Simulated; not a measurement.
Base system: BeSe in the zinc blende structure (space group F-43m, No. 216; a = 5.162 Å).

Now apply this change: Te takes the place of Se on all its sites, then cell and atoms are relaxed.

Levels (PAW): r2SCAN (500 eV, scalar-relativistic without spin-orbit coupling); HSE06+SOC (420 eV, with spin-orbit coupling).

The geometry is relaxed with r2SCAN.

r2SCAN valence-band top at Γ: 0.00, 0.00, 0.00 eV
r2SCAN band gap: 2.37 eV

With HSE06+SOC at the same geometry, the valence-band top at Γ (three highest Kramers pairs, from the VBM) becomes 0.00, 0.00, -1.01 eV (r2SCAN: 0.00, 0.00, 0.00 eV); the band gap is nearly the same (2.38 eV against 2.37 eV with r2SCAN). The threefold valence maximum splits by Δso ≈ 1.01 eV.

Single points use the geometry relaxed with r2SCAN. HSE06 gaps are upper bounds (no full band path). The spin-orbit shifts are approximate. Spin-orbit coupling, missing from the scalar runs, can matter with Te. No phonon test of stability was made.
